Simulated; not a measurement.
Run on Ni3Pb2Se2 (R-3m, 7 atoms in the cell): zone-centre phonon calculation.

Computed with LDA (PW92), PAW files made with PBE (plane waves).

```xyz
7
Lattice="2.8563 1.6491 4.8435 -2.8563 1.6491 4.8435 0.0000 -3.2982 4.8435" Properties=species:S:1:pos:R:3 pbc="T T T"
Ni     0.0000    -1.6491     2.4217
Ni     1.4282     0.8246     2.4217
Ni    -1.4282     0.8246     2.4217
Pb     0.0000     0.0000     0.0000
Pb     0.0000     0.0000     7.2652
Se     0.0000     0.0000    10.5002
Se     0.0000     0.0000     4.0302
```

Reference input (self-consistent single point, DFT, PBEsol, plane waves, PAW files made with PBE): kpoints.mp_grid.grid = 4 4 4; hamiltonian.xc = pbesol; hamiltonian.pseudopotentials = {kind: paw} (the program's default PAW files); scf.occupations.method = gaussian; scf.occupations.width = 0.1 eV. This run's input differs from it in these lines:

Input:
```diff
@@ -17,3 +17,3 @@
 hamiltonian:
-  xc: pbesol
+  xc: lda
   pseudopotentials: { paw: { folder: ./paw }, kind: paw }
@@ -21,6 +21,4 @@
   occupations: { method: gaussian, width: 0.1 eV }
-output:
-  forces: true
-  eigenvalues: true
-  stress: true
+phonons:
+  method: dfpt
```

Log, with long lists cut:

```
SCF iter   1: F=—  HF=-51318.183201 eV  |F-HF|=—  |Δ(HF+E_count)|=         —  Δρ=2.87e-1  dr2=1.16e2  ethr=3.10e-3  ⟨swp⟩=6.2  Hψ=6226  notcnv=0  defer=19
all-band conjugate gradients solve this SCF's bands
preconditioner: auto → Resta (q_TF=auto, 2.646 Å⁻¹)
SCF iter   2: F=—  HF=-51302.016993 eV  |F-HF|=—  |Δ(HF+E_count)|=    1.62e1  Δρ=1.84e-1  dr2=2.07e1  ethr=3.10e-3  ⟨swp⟩=4.0  Hψ=4186  notcnv=0  defer=109
   [... lines left out ...]
SCF iter  15: F=—  HF=-51296.525816 eV  |F-HF|=—  |Δ(HF+E_count)|=   2.07e-9  Δρ=7.96e-7  dr2=1.77e-9  ethr=7.38e-12  ⟨swp⟩=2.0  Hψ=1974  notcnv=0  defer=112
SCF iter  16: F=—  HF=-51296.525816 eV  |F-HF|=—  |Δ(HF+E_count)|=  4.44e-10  Δρ=3.86e-7  dr2=1.96e-10  ethr=1.55e-12  ⟨swp⟩=2.0  Hψ=2122  notcnv=0  defer=112
SCF iter  17: F=—  HF=-51296.525816 eV  |F-HF|=—  |Δ(HF+E_count)|=  6.55e-11  Δρ=1.25e-7  dr2=1.93e-11  ethr=1.00e-12  ⟨swp⟩=1.0  Hψ=1544  notcnv=0  defer=112
SCF iter  18: F=-51296.525816 eV  HF=-51296.525816 eV  |F-HF|=7.28e-12  |Δ(HF+E_count)|=  2.18e-11  Δρ=4.29e-8  dr2=2.60e-12  ethr=1.00e-12  ⟨swp⟩=14.6  Hψ=10014  notcnv=0
SCF 1 converged in 18 iterations: F = -51296.525816 eV  dr2 = 2.60e-12
DFPT response loops at Γ: preconditioner auto → Kerker (q_TF=auto, 2.646 Å⁻¹) (partly filled bands, converged f_vac=0.000) …
WARN: q = [0.0000, 0.0000, 0.0000]: the response loops show signs that the electronic state is unstable, or barely stable, against a charge, spin or orbital …
Free energy (F): -51296.525816 eV
Internal energy: -51296.503949 eV  (E = F + TS)
E sigma→0 (E₀):  -51296.514882 eV
Entropy (-TS):   -0.021867 eV (-3.124 meV/atom)
Fermi energy:    11.857301 eV
   [... lines left out ...]
  ASR residual: 1.629e-4 → 0.000e0 eV/Å²; symmetrization residual: 5.126e-5 eV/Å²
  ASR residual per site (eV/Å²): 1.37e-4 1.24e-4 1.24e-4 1.63e-4 1.01e-4 1.02e-4 1.02e-4
  Γ frequencies (cm⁻¹): 0.00 0.00 0.00 47.82 47.82 48.61 61.32 64.08 64.08 75.95 87.50 87.50 93.24 116.71 116.71 154.62 154.62 204.47 248.07 248.07 275.19
  non-analytic LO–TO correction: not included (Born effective charges unavailable; polar crystals: no LO–TO splitting at Γ)
```

The run converged in 18 iterations. 

Summary of the result:
| Quantity | Result |
|---|---|
| Free energy E − TS (on the zero of these files) | -51296.5258 eV |
| Fermi level (on the code's own zero) | 11.86 eV |
| Zone-centre frequencies (cm⁻¹; negative means imaginary) | 0, 0, 0, 48, 48, 49, 61, 64, 64, 76, 88, 88, 93, 117, 117, 155, 155, 204, 248, 248, 275 |

The starting cell comes from a database of computed structures (which also holds hypothetical and non-ambient phases and stackings), without a prior relaxation at this level. Spin polarisation is off, so a magnetic state, if there is one, cannot be reached.

Cost on one core of a shared machine: roughly 9 min.
